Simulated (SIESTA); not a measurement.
Input and output of a self-consistent single point for a (001) slab of YP (cut from a parent of space group no. 225; 8 atoms in the cell) (SIESTA).

Computed with GGA PBE, numerical atomic orbitals DZ, PseudoDojo PBE standard norm-conserving potentials (rewritten from UPF to PSML) (SIESTA).

```xyz
8
Lattice="3.9966 0.0000 0.0000 -3.9966 3.9966 0.0000 0.0000 0.0000 22.4780" Properties=species:S:1:pos:R:3 pbc="T T T"
P      0.0000     0.0000     9.8260
P     -1.9983     1.9983     7.0000
P      0.0000     0.0000    15.4780
P     -1.9983     1.9983    12.6520
Y     -1.9983     1.9983     9.8260
Y      0.0000     0.0000     7.0000
Y     -1.9983     1.9983    15.4780
Y      0.0000     0.0000    12.6520
```

Reference input (self-consistent single point, DFT, GGA PBE, numerical atomic orbitals DZP, PseudoDojo PBE standard norm-conserving potentials (rewritten from UPF to PSML)): XC.functional = GGA; XC.authors = PBE; potentials = PseudoDojo PBE standard; PAO.BasisSize = DZP; PAO.EnergyShift = 0.01 Ry; MeshCutoff = 350 Ry; kgrid.MonkhorstPack = 9 9 1; OccupationFunction = MP; OccupationMPOrder = 0; ElectronicTemperature = 200 meV; MaxSCFIterations = 150; SCF.Mixer.Method = Pulay. This run's input differs from it in these lines:

```diff
@@ -30,3 +30,3 @@
 XC.authors                   PBE
-PAO.BasisSize                DZP
+PAO.BasisSize                DZ
 PAO.EnergyShift              0.01 Ry
```

The program printed (abridged):

```
        iscf     Eharris(eV)        E_KS(eV)     FreeEng(eV)     dDmax    Ef(eV) dHmax(eV)
   scf:    1    -5185.317846    -5196.654422    -5196.657380  1.692577 -5.107826  5.561334
   scf:    2    -5202.001898    -5199.906574    -5199.911503  0.103025 -4.345142  2.169603
   scf:    3    -5200.686589    -5200.419459    -5200.426285  0.033580 -4.213884  1.194004
   scf:    4    -5200.503959    -5200.501286    -5200.509485  0.043027 -4.055908  0.353225
   scf:    5    -5200.479083    -5200.503666    -5200.511994  0.022534 -4.004854  0.528736
   scf:    6    -5200.490760    -5200.510835    -5200.519199  0.014369 -3.956288  0.306200
   scf:    7    -5200.518752    -5200.515916    -5200.524324  0.006543 -3.935867  0.075077
   scf:    8    -5200.516597    -5200.516348    -5200.524634  0.002637 -3.930354  0.060527
   scf:    9    -5200.516381    -5200.516421    -5200.524772  0.001129 -3.932739  0.001781
   scf:   10    -5200.516422    -5200.516421    -5200.524772  0.000045 -3.932997  0.000602
SCF Convergence by DM+H criterion
max |DM_out - DM_in|         :     0.0000454144
max |H_out - H_in|      (eV) :     0.0006017915
SCF cycle converged after 10 iterations

Using DM_out to compute the final energy and forces

siesta: E_KS(eV) =            -5200.5164

siesta: E_KS - E_eggbox =     -5200.5164

siesta: Atomic forces (eV/Ang):
     1    0.000000   -0.000000   -0.270563
     2    0.000000   -0.000000   -0.493018
     3    0.000000   -0.000000    0.493017
     4    0.000000   -0.000000    0.270565
     5   -0.000000   -0.000000    0.031155
     6   -0.000000   -0.000000    0.888696
     7    0.000000    0.000000   -0.888697
     8   -0.000000   -0.000000   -0.031154
   Tot   -0.000000   -0.000000    0.000000
   Max    0.888697
   Res    0.303730    sqrt( Sum f_i^2 / 3N )
   Max    0.888697    constrained

   [... lines left out ...]
siesta: FreeEng =     -5200.524772
   [... lines left out ...]

siesta: Cell volume =        359.031109 Ang**3

siesta: Pressure (static):
siesta:                Solid            Molecule  Units
siesta:          -0.00010988         -0.00008280  Ry/Bohr**3
siesta:          -0.01008890         -0.00760259  eV/Ang**3
siesta:         -16.16420445        -12.18069162  kBar

siesta: Electric dipole (a.u.)  =    0.000000    0.000000    0.000002
siesta: Electric dipole (Debye) =    0.000000    0.000000    0.000006
```

The run converged in 10 iterations. Against the reference run the largest force goes from 0.730 to 0.889 eV/Å and the gap on the mesh goes from 0.155 to 0.161 eV. That gap is only an upper bound: the 9 × 9 × 1 mesh has no points on the zone boundary, where the conduction band of rock-salt YP has its minimum, so the slab may well be metallic.

The starting cell comes from a database of published, mostly measured structures (it also holds non-ambient and calculated ones), without a prior relaxation at this level. The slab is cut from that crystal, and its faces are unrelaxed. Spin polarisation is off, though cut faces can carry moments; a gap of a slab can lie between surface states. Values carry the incompleteness of an atom-centred basis.

Cost on one core of a shared machine: roughly 70 s.
